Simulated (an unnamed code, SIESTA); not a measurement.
A SIESTA input for a self-consistent single point of BaB6 (Pm-3m, 7 atoms in the cell) (DFT, LDA PW92, numerical atomic orbitals TZP, PseudoDojo LDA standard norm-conserving potentials (rewritten from UPF to PSML)):

```
# files in the folder: Ba.psml B.psml (PseudoDojo LDA standard)
SystemName  BaB6
SystemLabel siesta

NumberOfAtoms                7
NumberOfSpecies              2
%block ChemicalSpeciesLabel
  1 56 Ba
  2 5 B
%endblock ChemicalSpeciesLabel
LatticeConstant              1.0 Ang
%block LatticeVectors
     4.230652000    0.000000000    0.000000000
     0.000000000    4.230652000    0.000000000
     0.000000000    0.000000000    4.230652000
%endblock LatticeVectors
AtomicCoordinatesFormat      Ang
%block AtomicCoordinatesAndAtomicSpecies
     0.000000000    0.000000000    0.000000000  1
     0.870075890    2.115326000    2.115326000  2
     3.360576110    2.115326000    2.115326000  2
     2.115326000    0.870075890    2.115326000  2
     2.115326000    3.360576110    2.115326000  2
     2.115326000    2.115326000    0.870075890  2
     2.115326000    2.115326000    3.360576110  2
%endblock AtomicCoordinatesAndAtomicSpecies

XC.functional                LDA
XC.authors                   PW92
PAO.BasisSize                TZP
PAO.EnergyShift              0.005 Ry
MeshCutoff                   400 Ry
%block kgrid.MonkhorstPack
   10   0   0  0.0
    0  10   0  0.0
    0   0  10  0.0
%endblock kgrid.MonkhorstPack
OccupationFunction           MP
OccupationMPOrder            0
ElectronicTemperature        100.0 meV

MaxSCFIterations             150
SCF.Mixer.Method             Broyden
SCF.Mixer.Weight             0.1
SCF.Mixer.History            8
SCF.DM.Tolerance             1.0E-05
Diag.ParallelOverK           true
WriteForces                  true
Charge.Mulliken              end
```

### Question
Translate this input to the unnamed code.

### Answer
This is the input that was run; spellings and numerical settings could be chosen otherwise.

Unnamed-code input:
```yaml
# BaB6
crystal:
  lattice:
    - [4.23065200, 0.00000000, 0.00000000]
    - [0.00000000, 4.23065200, 0.00000000]
    - [0.00000000, 0.00000000, 4.23065200]
  atoms:
    - { symbol: Ba, position: [0.00000000, 0.00000000, 0.00000000] }
    - { symbol: B, position: [0.20566000, 0.50000000, 0.50000000] }
    - { symbol: B, position: [0.79434000, 0.50000000, 0.50000000] }
    - { symbol: B, position: [0.50000000, 0.20566000, 0.50000000] }
    - { symbol: B, position: [0.50000000, 0.79434000, 0.50000000] }
    - { symbol: B, position: [0.50000000, 0.50000000, 0.20566000] }
    - { symbol: B, position: [0.50000000, 0.50000000, 0.79434000] }
kpoints:
  mp_grid:
    grid: [10, 10, 10]
hamiltonian:
  xc: lda
  pseudopotentials:
    paw: { folder: ./paw }
    kind: paw
scf:
  occupations:
    method: gaussian
    width: 0.1 eV
output:
  forces: true
  eigenvalues: true
  stress: true
```

Basis settings and potentials, where a program has them, do not carry over. This input uses DFT, LDA (PW92), plane waves, PAW files made with PBE. LDA parametrisations can differ slightly between programs.

The starting cell comes from a database of computed structures (which also holds hypothetical and non-ambient phases and stackings), without a prior relaxation at this level. Its lattice was rescaled by a random factor within 2.5 % of one.
